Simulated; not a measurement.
Cell and atoms of liquid or glassy (it is in mid-quench) hafnium silicate (Hf$_{10}$Si$_{10}$O$_{40}$): The frame is taken from the quench, at a set temperature of 2392 K (mean kinetic temperature of the ramp that ends there 2451 K), run with the CHGNet potential and a short-range wall. O atoms were pushed apart under 1.9 Å during the dynamics, to hinder bonds among them. The volume is set by the preparation, not predicted. It is a model cell: composition and starting density were chosen by hand, and all elements were melted together. The stretch lasted under a few ps.

```
CELL_PARAMETERS angstrom
      9.38808     0.00000     0.00000
      0.00000     9.38808     0.00000
      0.00000     0.00000     9.38808
ATOMIC_POSITIONS crystal
  Hf 0.39193 0.60268 0.44866
  Hf 0.91446 0.52166 0.24879
  Hf 0.69184 0.16129 0.46759
  Hf 0.01055 0.49055 0.87480
  Hf 0.75440 0.73283 0.97087
  Hf 0.20571 0.30891 0.08002
  Hf 0.11576 0.18102 0.78632
  Hf 0.37220 0.72773 0.81391
  Hf 0.04341 0.70723 0.62819
  Hf 0.29280 0.22307 0.49276
  Si 0.01764 0.08605 0.30007
  Si 0.54140 0.17769 0.12430
  Si 0.34982 0.00933 0.94959
  Si 0.61625 0.44159 0.62736
  Si 0.65769 0.40813 0.94183
  Si 0.88715 0.09064 0.96256
  Si 0.90057 0.40377 0.55853
  Si 0.68816 0.82176 0.65038
  Si 0.44349 0.61625 0.09682
  Si 0.22508 0.93015 0.44801
  O  0.14101 0.96728 0.28678
  O  0.74341 0.32194 0.66166
  O  0.42204 0.28832 0.16758
  O  0.16363 0.00577 0.60945
  O  0.88558 0.04640 0.42845
  O  0.29332 0.42483 0.44977
  O  0.77390 0.65484 0.20323
  O  0.55561 0.47030 0.79171
  O  0.84444 0.79213 0.56548
  O  0.30801 0.11354 0.81141
  O  0.91954 0.68113 0.86503
  O  0.47348 0.74124 0.59149
  O  0.16311 0.64522 0.77378
  O  0.27232 0.88569 0.87017
  O  0.61870 0.16709 0.27852
  O  0.39949 0.64039 0.25827
  O  0.32816 0.57160 0.98629
  O  0.49171 0.76362 0.01615
  O  0.10289 0.49441 0.12830
  O  0.92588 0.50919 0.69268
  O  0.81345 0.45823 0.95244
  O  0.60259 0.24475 0.95443
  O  0.63075 0.97894 0.57627
  O  0.03154 0.31129 0.62160
  O  0.20913 0.11038 0.02871
  O  0.50621 0.00899 0.05289
  O  0.57740 0.50609 0.07587
  O  0.98850 0.54587 0.45643
  O  0.14616 0.22290 0.30204
  O  0.95939 0.03317 0.80877
  O  0.52110 0.25966 0.56780
  O  0.60736 0.54822 0.51145
  O  0.96922 0.26136 0.94525
  O  0.66322 0.73364 0.78603
  O  0.18757 0.36031 0.87074
  O  0.77326 0.94434 0.97956
  O  0.37162 0.02368 0.46449
  O  0.21242 0.74889 0.47891
  O  0.85150 0.34596 0.38934
  O  0.93679 0.06006 0.14127
```

These are PBE, scalar-relativistic without spin-orbit coupling (plane waves to 420 eV, PAW) values and carry that method's errors. Sampling: the zone centre alone; Fermi-Dirac width 0.1 eV; no spin polarisation.

Q: What static pressure (without the ions' kinetic part) does the frame have on this sampling and cutoff?

A: 0.71 GPa

Q: What forces act on the atoms?

A: 
```csv
atom,Fx,Fy,Fz
Hf1,0.56,0.99,2.26
Hf2,1.36,-1.28,2.33
Hf3,1.61,-2.38,1.44
Hf4,2.02,-0.30,2.31
Hf5,-0.37,2.33,4.13
Hf6,2.84,0.92,2.58
Hf7,-1.39,-2.92,-2.26
Hf8,2.03,-4.79,0.57
Hf9,-4.80,0.88,-3.84
Hf10,0.48,-0.99,0.18
Si11,-2.90,-0.02,-0.16
Si12,-0.05,-1.35,-1.63
Si13,-0.27,5.46,2.09
Si14,-1.93,-7.45,4.90
Si15,-6.07,1.14,-0.19
Si16,1.33,-3.35,1.73
Si17,1.62,-0.75,-2.53
Si18,0.30,3.57,-7.29
Si19,1.53,0.56,-1.21
Si20,-0.84,0.77,1.55
O21,1.78,-3.15,3.16
O22,2.74,1.33,-2.58
O23,-3.61,0.74,-0.92
O24,-0.82,-0.44,-2.83
O25,1.92,2.30,-2.16
O26,0.12,-0.01,0.74
O27,1.12,0.68,-1.60
O28,1.34,-0.05,0.31
O29,-0.88,-0.70,2.42
O30,3.77,1.19,-1.55
O31,1.18,2.58,1.05
O32,-0.80,1.11,3.10
O33,3.06,-0.88,0.94
O34,-1.27,-1.79,0.68
O35,0.62,-0.61,-1.84
O36,0.39,0.75,-2.02
O37,-1.97,-0.63,-1.94
O38,1.19,-0.31,-1.39
O39,-3.39,0.00,0.02
O40,-1.73,2.94,-0.95
O41,0.17,0.98,1.30
O42,1.40,-0.72,2.34
O43,1.45,-1.43,1.67
O44,2.99,-3.49,-0.03
O45,0.76,-2.29,0.26
O46,-3.12,2.72,-0.61
O47,1.79,-1.08,-1.15
O48,-0.03,1.11,-0.11
O49,-1.25,0.06,0.82
O50,-0.43,0.93,1.79
O51,-2.02,2.22,-0.82
O52,0.02,1.87,-4.07
O53,-0.97,-1.47,0.57
O54,-1.97,-0.54,0.82
O55,0.88,1.38,0.37
O56,0.28,0.36,-0.43
O57,0.05,0.20,-2.31
O58,-0.28,1.26,-0.07
O59,-1.48,-0.05,0.84
O60,-0.06,1.88,-0.79
```
(forces in eV/Å)
